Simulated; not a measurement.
Start from SrO in the rock salt structure (space group Fm-3m, No. 225; a = 5.1950 Å). Axes: x, y, z lie along the cube axes.

(Cell as relaxed with PBE.)

Levels (PAW): PBE (420 eV, without spin-orbit coupling); PBEsol (420 eV, scalar-relativistic without spin-orbit coupling).

Each level relaxes its own structure.

```
base                      PBE    PBEsol
-------------------  --------  --------
volume per atom      17.53 Å³  16.80 Å³
lattice parameter a   5.195 Å   5.122 Å
band gap              3.33 eV   3.20 eV
```

Now apply this change: the symmetric strain tensor [0.0098 -0.0034 0.0186; -0.0034 -0.0026 0.0016; 0.0186 0.0016 -0.0002], atoms relaxed at fixed cell.

```tsv
quantity	PBE	PBEsol
stress (xx, yy, zz, yz, xz, xy; compression positive)	(-1.32, -0.09, -0.28, -0.14, -1.98, 0.35) GPa	___
band gap	3.26 eV	___
shift of the gap caused by the change	-0.06 eV	___
smallest direct gap	3.36 eV	___
```

Q: Predict the PBEsol column.

A: 
- stress (xx, yy, zz, yz, xz, xy; compression positive), PBEsol: (-1.53, -0.05, -0.28, -0.14, -2.01, 0.35) GPa
- band gap, PBEsol: 3.14 eV
- shift of the gap caused by the change, PBEsol: -0.06 eV
- smallest direct gap, PBEsol: 3.21 eV

PBE's band gap lies 0.126 eV above PBEsol's; PBE's smallest direct gap lies 0.15 eV above PBEsol's; the two agree on the shift of the gap caused by the change. Neither level is exact; PBEsol is the comparison here, not a measurement.

Stability against distortions was not tested.
